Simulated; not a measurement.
## What biaxial strain +1.00 %, plane normal [001], relaxed out of plane does to GaN

Take GaN in the zinc blende structure (space group F-43m, No. 216; a = 4.549 Å) as the base. Axes: x, y, z lie along the cube axes.

Modification: tensile biaxial strain of 1.00 % in the plane normal to [001], as in epitaxy on a mismatched substrate; the out-of-plane cell vector and the atoms relax.

Method: PBE (PAW; 420 eV plane waves; no spin-orbit coupling). Settings: 12×12×12 k-points, 0.05 eV Fermi–Dirac smearing.

The volume per atom goes up by 0.11 Å³ to 11.87 Å³ and the space group goes from F-43m (No. 216) to I-4m2 (No. 119). The energy increases by 1.8 meV/atom and the pressure (mean of the normal stresses, compression positive) goes from zero to -1.60 GPa. The band gap drops by 0.12 eV to 1.42 eV and the gap character stays direct at Γ. The electron mass remains 0.14 mₑ (at Γ) and the hole mass is 0.14 mₑ out of plane, 0.89 mₑ in plane (at Γ). The valence-band top at Γ (three highest levels, from the VBM) changes from 0.00, 0.00, 0.00 eV to 0.00, -0.09, -0.09 eV and the out-of-plane strain is -1.05 %. The ratio −ε⊥/ε∥ comes out as 1.05 and the mean in-plane stress (compression positive) comes out as -2.4 GPa.

Cost of the whole job for the changed cell (relaxation, final SCF and bands): about 30 core-seconds (a rough figure).

Effective masses come from finite differences of ±0.01 Å⁻¹. No phonon test of stability was made. This is not the structure that GaN has at room temperature and ambient pressure. k-point labels follow each cell's own Brillouin zone.
